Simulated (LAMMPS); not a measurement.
Size effects in liquid Al at 1030 K and zero pressure.

Computed with classical MD, pair style eam/alloy, file AlCu.eam.alloy (LAMMPS).

```tsv
atoms	volume	first peak of g(r)	D(Al)	viscosity	rough cost (core-seconds per simulated ps)
108	19.748 ± 0.007 Å³/atom	2.81 Å, height 2.5	(6.3 ± 0.6) × 10^-5 cm²/s	0.82 ± 0.02 mPa s	0.07
256	19.809 ± 0.006 Å³/atom	2.79 Å, height 2.7	(8.6 ± 0.2) × 10^-5 cm²/s	0.94 ± 0.03 mPa s	0.4
4000	19.814 ± 0.003 Å³/atom	2.76 Å, height 2.5	(9.4 ± 0.1) × 10^-5 cm²/s	-	2.5
16384	19.814 ± 0.002 Å³/atom	2.76 Å, height 2.5	(9.83 ± 0.06) × 10^-5 cm²/s	-	27
```

Periodic images slow diffusion in small cells, by a term that falls as 1/L. The 108-atom cell lies well below the trend of the larger ones, so this term alone doesn't explain its slow diffusion; its volume is also smaller, a sign that so small a box changes the liquid itself. Costs are rough, to a factor of two or three: the work of such a potential grows about linearly with the number of atoms, and departures from that here are timing noise.

The first peak of g(r) shows no clear size effect: its shifts are about one bin of g(r) (0.04 Å), and its height is noisy in the small cells.

Errors of D are the spread over four groups of atoms in one short run; a floor of about 5 %, a picked value, is safer.

Uncertainties are statistical and leave out the potential's own error.
